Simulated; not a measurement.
A periodic cell of CdSe (wurtzite) whose third vector is tilted, so that it holds one planar fault; atoms relaxed along the normal.

```
CELL_PARAMETERS angstrom
      4.38274     0.00000     0.00000
      2.19137     8.09932     0.00000
      1.46091    -0.79420    16.76492
ATOMIC_POSITIONS crystal
  Cd 0.69311 0.99347 0.93048
  Se 0.46142 0.03090 0.06938
  Cd 0.29269 0.32976 0.12730
  Se 0.72792 0.49476 0.07411
  Cd 0.54725 0.79668 0.16324
  Se 0.00097 0.82930 0.25312
  Cd 0.82760 0.12935 0.32316
  Se 0.25710 0.29582 0.28497
  Cd 0.08273 0.59613 0.35762
  Se 0.53646 0.62875 0.44749
  Cd 0.36272 0.92889 0.51850
  Se 0.79205 0.09541 0.48075
  Cd 0.61810 0.39560 0.55230
  Se 0.07183 0.42823 0.64218
  Cd 0.89753 0.72851 0.71464
  Se 0.32711 0.89497 0.67622
  Cd 0.15366 0.19503 0.74647
  Se 0.60714 0.22772 0.83700
  Cd 0.42534 0.52993 0.92907
  Se 0.86206 0.69455 0.87199
```

k-points: Γ-centred 6×3×2 mesh; occupations: Fermi-Dirac, 0.050 eV; spin polarisation not allowed. Scalar-relativistic, no spin-orbit coupling.

Problem. By how much is the crystal slipped, and what fault energy does PBE give against the unslipped cell?

Solution. On the pyramidal I {10-11} plane the upper crystal moved by 4/12 of 1/3<11-20>, a shift of (1.46, 0.00) Å; the fault energy is 587 mJ/m² at the held height of the stack.
